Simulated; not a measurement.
Base system: ZnS in the wurtzite structure (space group P6_3mc, No. 186).

```xyz
4
Lattice="3.8451 0.0000 0.0000 -1.9226 3.3300 0.0000 0.0000 0.0000 6.3057" Properties=species:S:1:pos:R:3 pbc="T T T"
Zn     1.9226     1.1100     6.3047
Zn     0.0000     2.2200     3.1519
S      1.9226     1.1100     3.9432
S      0.0000     2.2200     0.7904
```

Cartesian axes are those of the cell as printed.

The values are results of PBE (plane waves to 420 eV, PAW, without spin-orbit coupling), not measurements.

One change was made to it. Results:

The largest internal atomic displacement amounts to 0.001 Å; the valence-band top at Γ (three highest levels, from the VBM) goes from 0.00, 0.00, -0.07 eV to 0.00, 0.00, -0.08 eV; the energy goes up by 6.3 meV/atom; the space group stays P6_3mc (No. 186); the band gap increases by 0.17 eV to 2.25 eV.

Question: Which change produced these results?
(A) isotropic strain −2.71 %
(B) tensor shear ε_yz = −0.98 %
(C) isotropic strain −1.24 %
(D) isotropic strain −2.62 %
(E) biaxial strain +2.28 %, plane normal [001]

Answer: C, isotropic strain −1.24 %. For comparison, the band gap in the other runs: isotropic strain −2.71 % gives 2.45 eV; isotropic strain −2.62 % gives 2.44 eV; tensor shear ε_yz = −0.98 % gives 2.06 eV; biaxial strain +2.28 %, plane normal [001] gives 1.93 eV.

Gaps are Kohn–Sham eigenvalue differences; semilocal functionals usually give less than the measured gap. Relaxations can't break the symmetry they start with, and stability was not tested.

The program is a quantum-chemistry and plane-wave code.
